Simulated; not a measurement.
## A computed series for WC: response to strain

Base system: WC (space group P-6m2, No. 187; relaxed with 0.1 eV smearing).

```yaml
crystal:
  lattice:
    - [2.92246, 0.00000, 0.00000]
    - [-1.46123, 2.53092, 0.00000]
    - [0.00000, 0.00000, 2.84619]
  atoms:
    - { symbol: W, position: [0.00000, 0.00000, 0.00000] }
    - { symbol: C, position: [0.66667, 0.33333, 0.50000] }
```

Cartesian axes are those of the cell as printed.

Strains are applied to the cell and any free atomic positions relax; under biaxial strain the out-of-plane vector relaxes too.

Method: Kohn–Sham DFT with the PBE functional, run with PAW and 420 eV plane waves, no spin-orbit coupling.

Notes on the quantities. energy relative to the base: free energy F; pressure: mean of the normal stresses, compression positive.

| change | energy relative to the base | pressure | volume per atom |
|---|---|---|---|
| base | 0 meV/atom | 0.0 GPa | 10.53 Å³ |
| biaxial strain −1.34 %, plane normal [001], relaxed out of plane | – | 8.2 GPa | 10.30 Å³ |
| isotropic strain −4.02 % | +0.211 eV/atom | 61.6 GPa | 9.31 Å³ |
| uniaxial strain ε_xx = +2.00 % | +8.8 meV/atom | -6.9 GPa | 10.74 Å³ |
| uniaxial strain ε_zz = −1.05 % | +3.5 meV/atom | 4.7 GPa | 10.42 Å³ |

No phonon test of stability was made. All final runs are without spin polarisation.
